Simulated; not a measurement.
**Response to strain in Pt**

Base system: Pt in the fcc (Cu type) structure (space group Fm-3m, No. 225; relaxed with 0.1 eV smearing).

```xyz
1
Lattice="0.0000 1.9860 1.9860 1.9860 0.0000 1.9860 1.9860 1.9860 0.0000" Properties=species:S:1:pos:R:3 pbc="T T T"
Pt     0.0000     0.0000     0.0000
```

Cartesian axes are those of the cell as printed.

Strains are applied to the cell and any free atomic positions relax.

Calculations: DFT with PBE, PAW potentials and a 420 eV plane-wave cutoff, no spin-orbit coupling.

Notes on the quantities. energy relative to the base: free energy F.

```json
[
 {"uniaxial strain ε_zz (%)": "-3", "energy relative to the base (meV/atom)": "14.4"},
 {"uniaxial strain ε_zz (%)": "-2.5", "energy relative to the base (meV/atom)": "9.9"},
 {"uniaxial strain ε_zz (%)": "-2", "energy relative to the base (meV/atom)": "?"},
 {"uniaxial strain ε_zz (%)": "-1.5", "energy relative to the base (meV/atom)": "3.5"},
 {"uniaxial strain ε_zz (%)": "-1", "energy relative to the base (meV/atom)": "1.5"},
 {"uniaxial strain ε_zz (%)": "-0.5", "energy relative to the base (meV/atom)": "0.4"},
 {"uniaxial strain ε_zz (%)": "0", "energy relative to the base (meV/atom)": "0.0"}
]
```

Question: Fit ΔE = Aε² + Bε³ (ε in %) to the rows shown and predict the withheld row.

Answer: Least squares on the printed values gives A = 1.50 and B = -0.034 meV/atom (largest residual 0.0 meV/atom); this predicts 6.3 meV/atom, and the run gives 6.3 meV/atom, in agreement.

Stability against distortions was not tested. All final runs are without spin polarisation.
